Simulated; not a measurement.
System: interstitial Na in rhombohedral GeTe (charge state +1). Computed with PBE, PAW (plane waves to 420 eV).

Settings: 54 host sites, the relaxed PBE lattice, one k-point at (0.125, 0.250, 0.250), smearing 0.01 eV, spin-restricted, no image-charge correction. No zero-point or tunnelling terms. Spin-orbit coupling is left out. The charge state is imposed; whether it is stable for some Fermi level was not computed. Sites that were not tried may lie lower. The start lies 0.15 eV above the lowest site run (PBE).

Barriers: single points on a 2×2×2 k-point mesh shifted by half a step along c at the bands' geometries (they differ from the bands' own by up to 0.09 eV, and are uncertain by about as much).

The step: a concerted move, in which Na travels most. Atoms about the jump, Cartesian Å from the middle of the jump, before and after:

| atom | x0 | y0 | z0 | x1 | y1 | z1 |
|---|---|---|---|---|---|---|
| Na1 | 0.00 | -1.25 | -1.01 | 0.00 | 1.25 | 1.01 |
| Ge2 | 0.03 | -1.18 | 2.19 | 0.01 | -1.37 | 2.25 |
| Te3 | -2.24 | 0.20 | 0.12 | -2.27 | -0.08 | -0.21 |
| Te4 | 2.26 | 0.20 | 0.06 | 2.24 | -0.06 | -0.26 |
| Ge5 | 0.12 | 1.54 | -1.42 | 0.15 | 1.21 | -1.92 |
| Te6 | -0.06 | -3.93 | -0.04 | -0.01 | -3.61 | -0.01 |
| Ge7 | -2.26 | -2.86 | -1.67 | -2.13 | -2.46 | -1.58 |

Problem. Give the saddle-point geometry and the barrier.

Solution. 
| atom | x | y | z |
|---|---|---|---|
| Na1 | -0.05 | -0.22 | 0.30 |
| Ge2 | 0.04 | -1.45 | 2.63 |
| Te3 | -2.68 | -0.02 | -0.14 |
| Te4 | 2.57 | 0.08 | -0.24 |
| Ge5 | 0.30 | 1.50 | -1.94 |
| Te6 | -0.02 | -3.56 | -0.01 |
| Ge7 | -2.24 | -2.38 | -1.53 |
It lies 0.59 eV above the start and 0.75 eV above the end. The saddle point's order was not checked.
